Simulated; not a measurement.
Abridged output:

```
Pseudopotential: Sn, paw, valence charge 14
Pseudopotential: S, paw, valence charge 6
Crystal: 3 atoms, lattice volume = 61.009 Å³
Basis set: ecut = 500 eV, 1567 PW (Γ), exchange–correlation on 108×108×160 points (64 copies of the dense FFT grid, shifted against one another)
Bands: 17, of which v1, the nominal top of the filled ones, is band 13 counted from 1 (12 counted from 0)
Symmetry: 12 space group operations
k-points: 84 of 726
Functional: x = r2scan, c = r2scan; τ floored in thin density (d = 2e-4 eV/Å³)
SCF iter   1: F=—  HF=-7851.513181 eV  |F-HF|=—  |Δ(HF+E_count)|=         —  Δρ=6.54e-3  dr2=1.52e-2  dr2_τ=1.91e-2  ethr=1.77e-3  ⟨swp⟩=6.2  Hψ=8393  notcnv=0
SCF iter   2: F=—  HF=-7851.547851 eV  |F-HF|=—  |Δ(HF+E_count)|=   3.47e-2  Δρ=3.74e-3  dr2=5.35e-3  dr2_τ=6.62e-5  ethr=5.84e-5  ⟨swp⟩=2.0  Hψ=3099  notcnv=0
SCF 1 converged in 8 iterations: F = -7851.547750 eV  dr2 = 4.74e-11
SCF converged after 8 iterations
Free energy (F): -7851.547750 eV
Internal energy: -7851.547750 eV  (E = F + TS)
E sigma→0 (E₀):  -7851.547750 eV
Entropy (-TS):   -0.000000 eV (-0.000 meV/atom)
Fermi energy:    8.936421 eV
--- Forces (eV/Å), atoms counted from 1 ---
  atom   1  Sn     0.00000000    -0.00000000     0.00000000
  atom   2  S      0.00000000    -0.00000000    -0.27756048
  atom   3  S     -0.00000000     0.00000000     0.27756048
--- Stress (GPa, compression-positive) ---
        6.012852       0.000000       0.000000
        0.000000       6.012852       0.000000
        0.000000       0.000000       5.826032
  P = ⅓ Tr σ = 5.9506 GPa (59.506 kbar)
```

**Question.** What was computed, and what are the main results?

**Answer.** SnS2, 3 atoms in the cell, with r2SCAN (plane waves to 500 eV, PAW, without spin-orbit coupling). The last SCF converged to F = -7851.547750 eV, or -2617.1826 eV per atom, at a pressure of 5.95 GPa. The total energy compares only with runs of the same code, potentials and settings.

Single points use the geometry relaxed with PBEsol-D3(BJ). Load acts through the strain it causes; cell and atoms are relaxed under it. No phonon test of stability was made. The cell was made from SnS2 in the CdI2 type structure (space group P-3m1, No. 164; layered, stacked along the Cartesian z axis) by this change: pressure 1.8 GPa.
